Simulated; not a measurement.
Starting structure for a constructed model of the (111) surface of fcc Pt, a pseudomorphic layer of Hf in the host's stacking (bottom of the slab: a bare face, its two planes held).

```
CELL_PARAMETERS angstrom
      2.80721     0.00000     0.00000
     -1.40361     2.43112     0.00000
      0.00000     0.00000    30.50000
ATOMIC_POSITIONS crystal
  Pt 0.33333 0.66667 0.26632
  Pt 0.66667 0.33333 0.34147
  Pt 0.00000 0.00000 0.41662
  Pt 0.33333 0.66667 0.49177
  Pt 0.66667 0.33333 0.56692
  Pt 0.00000 0.00000 0.64207
  Hf 0.33333 0.66667 0.73368
```

The numbers are results of PBE (plane waves to 420 eV, PAW), not measurements.

Set-up: 7 atoms, 14.3 Å thick at the start; mesh 15x15x1; 0.1 eV smearing; dipole correction on; 2 atoms held, the rest relaxed; start symmetry kept, larger cells not searched; no spin, no spin-orbit, no U. Held atoms (counted from 1): 1, 2.

Which atoms move most when this structure relaxes, how far, and what energy is gained?

the energy falls by 0.47 eV. It is one candidate, not shown to be the stable structure of the face. Moves over a fifth of the largest (Å, atoms counted from 1):

```csv
atom,Δx,Δy,Δz
Hf7,0.00,0.00,-0.36
Pt6,0.00,0.00,0.10
```

Path of the relaxation:

```tsv
step	E − E_final (eV)	largest force component (eV/Å)
1	0.471	1.678
2	0.042	0.650
3	0.017	0.468
4	0.003	0.117
5	0.000	0.004
6	0.000	0.004
```
